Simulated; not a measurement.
Step 3 of the relaxation of O interstitial in bcc Ta, charge 0: positions (Å) and forces (eV/Å). Level of theory: PBE, PAW (plane waves to 420 eV). 4×4×4 shifted k-points, no spin polarisation. The relaxation began from host sites. No random moves were made, so the site's symmetry is held. Other starts of this defect can end lower.

```
55
Lattice="9.9571 0.0000 0.0000 0.0000 9.9571 0.0000 0.0000 0.0000 9.9571" Properties=species:S:1:pos:R:3:forces:R:3 pbc="T T T"
Ta     0.0195     0.0195     0.0000    0.0303    0.0303    0.0000
Ta     1.6595     1.6595     1.9756    0.0000    0.0000    1.2258
Ta    -0.0560    -0.0560     3.3657    0.1824    0.1824   -0.0994
Ta     1.6595     1.6595     4.9785    0.0000    0.0000    0.0000
Ta    -0.0560    -0.0560     6.5913    0.1824    0.1824    0.0994
Ta     1.6595     1.6595     7.9815    0.0000    0.0000   -1.2258
Ta     0.0195     3.2996     0.0000    0.0303   -0.0303    0.0000
Ta     1.6595     5.0054     1.6779    0.0000   -0.1442   -0.1084
Ta    -0.0560     3.3750     3.3657    0.1824   -0.1824   -0.0994
Ta     1.6595     5.0232     4.9785    0.0000   -0.1932    0.0000
Ta    -0.0560     3.3750     6.5913    0.1824   -0.1824    0.0994
Ta     1.6595     5.0054     8.2792    0.0000   -0.1442    0.1084
Ta    -0.0070     6.6381     0.0000    0.0864    0.0000    0.0000
Ta     1.6595     8.2707     1.6779    0.0000    0.1442   -0.1084
Ta    -0.0155     6.6381     3.3172    0.0728    0.0000   -0.0354
Ta     1.6595     8.2530     4.9785    0.0000    0.1932    0.0000
Ta    -0.0155     6.6381     6.6399    0.0728    0.0000    0.0354
Ta     1.6595     8.2707     8.2792    0.0000    0.1442    0.1084
Ta     3.2996     0.0195     0.0000   -0.0303    0.0303    0.0000
Ta     5.0054     1.6595     1.6779   -0.1442    0.0000   -0.1084
Ta     3.3750    -0.0560     3.3657   -0.1824    0.1824   -0.0994
Ta     5.0232     1.6595     4.9785   -0.1932    0.0000    0.0000
Ta     3.3750    -0.0560     6.5913   -0.1824    0.1824    0.0994
Ta     5.0054     1.6595     8.2792   -0.1442    0.0000    0.1084
Ta     3.2996     3.2996     0.0000   -0.0303   -0.0303    0.0000
Ta     4.9839     4.9839     1.6326   -0.0963   -0.0963    0.0881
Ta     3.3750     3.3750     3.3657   -0.1824   -0.1824   -0.0994
Ta     5.0158     5.0158     4.9785   -0.1262   -0.1262    0.0000
Ta     3.3750     3.3750     6.5913   -0.1824   -0.1824    0.0994
Ta     4.9839     4.9839     8.3245   -0.0963   -0.0963   -0.0881
Ta     3.3261     6.6381     0.0000   -0.0864    0.0000    0.0000
Ta     4.9839     8.2922     1.6326   -0.0963    0.0963    0.0881
Ta     3.3346     6.6381     3.3172   -0.0728    0.0000   -0.0354
Ta     5.0158     8.2603     4.9785   -0.1262    0.1262    0.0000
Ta     3.3346     6.6381     6.6399   -0.0728    0.0000    0.0354
Ta     4.9839     8.2922     8.3245   -0.0963    0.0963   -0.0881
Ta     6.6381    -0.0070     0.0000    0.0000    0.0864    0.0000
Ta     8.2707     1.6595     1.6779    0.1442    0.0000   -0.1084
Ta     6.6381    -0.0155     3.3172    0.0000    0.0728   -0.0354
Ta     8.2530     1.6595     4.9785    0.1932    0.0000    0.0000
Ta     6.6381    -0.0155     6.6399    0.0000    0.0728    0.0354
Ta     8.2707     1.6595     8.2792    0.1442    0.0000    0.1084
Ta     6.6381     3.3261     0.0000    0.0000   -0.0864    0.0000
Ta     8.2922     4.9839     1.6326    0.0963   -0.0963    0.0881
Ta     6.6381     3.3346     3.3172    0.0000   -0.0728   -0.0354
Ta     8.2603     5.0158     4.9785    0.1262   -0.1262    0.0000
Ta     6.6381     3.3346     6.6399    0.0000   -0.0728    0.0354
Ta     8.2922     4.9839     8.3245    0.0963   -0.0963   -0.0881
Ta     6.6381     6.6381     0.0000    0.0000    0.0000    0.0000
Ta     8.2922     8.2922     1.6326    0.0963    0.0963    0.0881
Ta     6.6381     6.6381     3.2744    0.0000    0.0000    0.1371
Ta     8.2603     8.2603     4.9785    0.1262    0.1262    0.0000
Ta     6.6381     6.6381     6.6827    0.0000    0.0000   -0.1371
Ta     8.2922     8.2922     8.3245    0.0963    0.0963   -0.0881
O      1.6595     1.6595     0.0000    0.0000    0.0000    0.0000
```

The cell's energy here lies 0.13 eV above the relaxed end, reached after 6 steps.
